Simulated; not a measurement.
A structure of rock-salt TaN (0 0 1) on 3C silicon carbide (0 0 1) (film strained to the substrate, faces as cut) off equilibrium:

```
CELL_PARAMETERS angstrom
      3.09713     0.00000     0.00429
      0.00000     3.09713    -0.02814
     -1.51319    -1.27279    26.75624
ATOMIC_POSITIONS crystal
  C  0.10307 0.60501 0.08593
  C  0.17606 0.67516 0.24883
  C  0.63649 0.14026 0.16703
  C  0.26952 0.75960 0.41169
  C  0.72438 0.21458 0.33067
  Si 0.11728 0.12483 0.12672
  Si 0.58754 0.60244 0.04545
  Si 0.20319 0.19481 0.28966
  Si 0.65595 0.65934 0.20805
  Si 0.31251 0.28315 0.45203
  Si 0.74994 0.73465 0.37095
  N  0.91050 0.41325 0.61655
  N  0.36601 0.86426 0.54847
  N  0.02592 0.55401 0.78405
  N  0.49226 0.01918 0.71315
  N  0.06904 0.56628 0.94869
  N  0.54703 0.04128 0.88059
  Ta 0.41873 0.91938 0.62682
  Ta 0.85693 0.35290 0.53069
  Ta 0.53272 0.06111 0.79631
  Ta 0.98664 0.51391 0.70088
  Ta 0.57520 0.07186 0.96666
  Ta 0.04314 0.53544 0.87024
```

All values below come from PBE (plane waves to 420 eV, PAW). Scalar-relativistic, without spin–orbit coupling; the runs are not spin-polarised. Its k-point mesh 10×10×1, Fermi–Dirac width 0.05 eV.

Q: What forces act on the atoms (eV/Å, in the order given), and what is the pressure?

A: 
```json
[
 {"atom": "C1", "Fx": "0.124", "Fy": "0.213", "Fz": "0.235"},
 {"atom": "C2", "Fx": "0.134", "Fy": "0.079", "Fz": "0.016"},
 {"atom": "C3", "Fx": "0.038", "Fy": "0.058", "Fz": "0.250"},
 {"atom": "C4", "Fx": "0.273", "Fy": "0.134", "Fz": "-0.263"},
 {"atom": "C5", "Fx": "0.065", "Fy": "0.049", "Fz": "-0.260"},
 {"atom": "Si6", "Fx": "0.098", "Fy": "-0.048", "Fz": "-0.152"},
 {"atom": "Si7", "Fx": "-0.175", "Fy": "-0.141", "Fz": "0.904"},
 {"atom": "Si8", "Fx": "-0.054", "Fy": "0.022", "Fz": "0.049"},
 {"atom": "Si9", "Fx": "0.043", "Fy": "-0.026", "Fz": "-0.075"},
 {"atom": "Si10", "Fx": "-0.214", "Fy": "-0.187", "Fz": "-0.882"},
 {"atom": "Si11", "Fx": "-0.073", "Fy": "0.084", "Fz": "0.133"},
 {"atom": "N12", "Fx": "0.008", "Fy": "-0.065", "Fz": "0.375"},
 {"atom": "N13", "Fx": "0.082", "Fy": "-0.012", "Fz": "-1.088"},
 {"atom": "N14", "Fx": "0.068", "Fy": "0.062", "Fz": "0.215"},
 {"atom": "N15", "Fx": "0.042", "Fy": "0.067", "Fz": "-0.238"},
 {"atom": "N16", "Fx": "-0.017", "Fy": "0.025", "Fz": "1.102"},
 {"atom": "N17", "Fx": "-0.034", "Fy": "-0.049", "Fz": "-0.344"},
 {"atom": "Ta18", "Fx": "0.028", "Fy": "0.178", "Fz": "0.097"},
 {"atom": "Ta19", "Fx": "-0.090", "Fy": "0.168", "Fz": "0.975"},
 {"atom": "Ta20", "Fx": "-0.251", "Fy": "-0.435", "Fz": "-0.690"},
 {"atom": "Ta21", "Fx": "-0.229", "Fy": "-0.434", "Fz": "0.668"},
 {"atom": "Ta22", "Fx": "0.087", "Fy": "0.001", "Fz": "-0.994"},
 {"atom": "Ta23", "Fx": "0.048", "Fy": "0.259", "Fz": "-0.034"}
]
```

Pressure: -0.52 GPa.
